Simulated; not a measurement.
Substrate model: Si(100) 2x1 dimer surface, one row of 4 dimers, 5 layers, bottom layer H-capped and fixed, every top atom capped by H; cell 7.7 x 15.3 Å; about 5 Å thick over the host's atoms, 24 atoms held; the lower dihydride is canted and the layers over it are shifted sideways by a few tenths of an Å, alike in all states. All values below come from PBE-D3(BJ) (plane waves to 420 eV, PAW). k mesh 2 x 1 x 1. The slab states were run without spin polarisation. Results hold for this slab, coverage and mesh. Each barrier is the saddle point's height over the relaxed start (climbing-image NEB, finished by a saddle search where needed); no vibrational corrections are included. A partial Hessian shows a single imaginary mode at the top, within the atoms moved. The ends were relaxed from one prepared geometry each.

The reaction: SiH2 inserts into the Si-H bond.

Start:

```
atom    x (Å)   y (Å)  z (Å)
------  -----  ------  -----
Si(7)   4.692   6.373  6.376
Si(32)  1.605   8.309  7.587
Si(34)  4.145   8.309  7.586
Si(38)  4.690  10.243  6.374
H(60)   4.589   8.300  9.056
Si(b0)  6.708   8.299  8.549
H(b1)   6.709   9.482  9.507
H(b2)   6.709   7.145  9.542
```

End:

```csv
atom,x (Å),y (Å),z (Å)
Si(7),4.686,6.393,6.376
Si(32),1.689,8.307,7.610
Si(34),4.096,8.307,7.614
Si(38),4.687,10.220,6.375
H(60),4.033,8.285,10.830
Si(b0),5.072,8.286,9.755
H(b1),5.938,9.494,9.924
H(b2),5.924,7.066,9.908
```

Q: Give the geometry at the top of the path.

A: 
| atom | x (Å) | y (Å) | z (Å) |
|---|---|---|---|
| Si(7) | 4.69 | 6.36 | 6.35 |
| Si(32) | 1.73 | 8.31 | 7.63 |
| Si(34) | 4.18 | 8.31 | 7.55 |
| Si(38) | 4.69 | 10.25 | 6.35 |
| H(60) | 4.20 | 8.31 | 9.32 |
| Si(b0) | 5.88 | 8.29 | 9.20 |
| H(b1) | 5.84 | 9.50 | 10.10 |
| H(b2) | 5.81 | 7.09 | 10.11 |
It lies 0.19 eV over the start. Most of that comes from the D3 dispersion term, without which the same geometries give 0.06 eV, so the height hangs on the dispersion model.
